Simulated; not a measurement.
Consider a (10-10) superlattice of 4 layers of CdSe and 4 of MgSe (both in the wurtzite type), in-plane lattice that of CdSe; the cell holds Cd8Se16Mg8 (MgSe held in this type, which need not be the stable form). Offsets are the edge of MgSe less that of CdSe.

Computed with PBE (plane waves to 420 eV, PAW). No spin–orbit coupling; PBE gaps are too small against experiment. Its k-point mesh 6×4×1, Fermi–Dirac width 0.01 eV.

Predict its period, gap and valence offset.


| Item | Result |
|---|---|
| period | 29.41 Å |
| in-plane lattice vector | 4.383 Å |
| strain of bulk MgSe held on this lattice, in plane and along the normal | +2.95 and +4.23 %, then -3.34 % |
| PBE gap of the superlattice over the mesh and listed points off it | 1.00 eV |
| valence offset, MgSe less CdSe (PBE) | -0.50 eV |
